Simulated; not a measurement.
## How far PBE-D3(BJ) and r2SCAN+rVV10 part for WSe2, W → Mo

The reference is WSe₂ in the 2H-MoS2 type structure (space group P6_3/mmc, No. 194; a = 3.279 Å, c = 12.786 Å; layered, stacked along the Cartesian z axis).

(Cell as relaxed with PBE-D3(BJ).)

Levels (PAW, earlier PAW set): PBE-D3(BJ) (420 eV, no spin-orbit coupling); r2SCAN+rVV10 (500 eV, scalar-relativistic without spin-orbit coupling).

Each level relaxes its own structure.

```csv
base,PBE-D3(BJ),r2SCAN+rVV10
volume per atom,19.84 Å³,20.66 Å³
lattice parameter a,3.279 Å,3.300 Å
band gap,0.87 eV,1.12 eV
```

Modification: Mo takes the place of W on all its sites; the structure is relaxed again.

```tsv
quantity	PBE-D3(BJ)	r2SCAN+rVV10
lattice parameter a	3.277 Å	(withheld)
gap character	indirect, Γ → K–Γ (47 % along)	(withheld)
hole mass	1.6 mₑ along c, 0.75 mₑ across (at Γ)	(withheld)
```

### Question
What does r2SCAN+rVV10 give?

### Answer

- lattice parameter a, r2SCAN+rVV10: 3.305 Å
- gap character, r2SCAN+rVV10: indirect, Γ → k = (0.182, 0.182, 0) in the run's primitive reciprocal basis
- hole mass, r2SCAN+rVV10: 1.2 mₑ along c, 0.83 mₑ across (at Γ)

PBE-D3(BJ)'s lattice parameter a lies 0.028 Å below r2SCAN+rVV10's (0.8 %); they disagree on the gap character. Neither level is exact; r2SCAN+rVV10 is the comparison here, not a measurement.

Spin-orbit coupling, missing from the scalar runs, can matter with W. Masses are band curvatures over ±0.01 Å⁻¹ around the edge. No phonon test of stability was made.
